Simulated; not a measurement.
Starting structure for Cu on the 1x1 (101) (indexed on the two-atom tetragonal cell) surface of TiAl (cut with top plane Al + Ti), one in a 2x1 cell, started at the site 'hollow Al-Ti-Ti over Al at depth 4.7 Å'.

```xyz
17
Lattice="5.6510 0.0000 0.0000 0.0000 4.9523 0.0000 0.0000 0.0000 26.0000" Properties=species:S:1:pos:R:3 pbc="T T T"
Al     0.0000     3.2727     9.4538
Al     2.8255     3.2727     9.4538
Ti     1.4127     0.8065     9.5916
Ti     4.2382     0.8065     9.5916
Al     0.0000     1.7228    11.8277
Al     2.8255     1.7228    11.8277
Ti     1.4127     4.1996    11.8549
Ti     4.2382     4.1996    11.8549
Al     0.0000     0.1215    14.1723
Al     2.8255     0.1215    14.1723
Ti     1.4127     2.5970    14.1451
Ti     4.2382     2.5970    14.1451
Al     0.0000     3.5239    16.5462
Al     2.8255     3.5239    16.5462
Ti     1.4127     1.0378    16.4084
Ti     4.2382     1.0378    16.4084
Cu     2.8255     1.8794    18.9262
```

Method: PBE (plane waves to 420 eV, PAW).

Model: 17-atom slab, 7.1 Å thick at the start under the adsorbate (thin: gaps and levels are the slab's own), 5x6x1 mesh, Fermi-Dirac 0.1 eV, dipole correction, 8 atoms held, the rest relaxed; symmetry of the start imposed; no spin, no spin-orbit, no U, no dispersion correction. Held atoms (counted from 1): 1, 2, 3, 4, 5, 6, 7, 8.

Problem. Which atoms move most when this structure relaxes, how far, and what energy is gained?

Solution. the energy falls by 0.64 eV. At the end it is bonded to Al + 2 Ti. In PBE it is, or lies within 0.03 eV of, the lowest of the starts that converged. Moves over a fifth of the largest (Å, atoms counted from 1):

| atom | Δx | Δy | Δz |
|---|---|---|---|
| Cu17 | 0.00 | -0.24 | -0.57 |

Path of the relaxation:

| step | E − E_final (eV) | largest force component (eV/Å) |
|---|---|---|
| 1 | 0.644 | 1.670 |
| 2 | 0.298 | 1.369 |
| 3 | 0.070 | 0.615 |
| 4 | 0.008 | 0.110 |
| 5 | 0.003 | 0.049 |
| 6 | 0.000 | 0.014 |
| 7 | 0.000 | 0.006 |
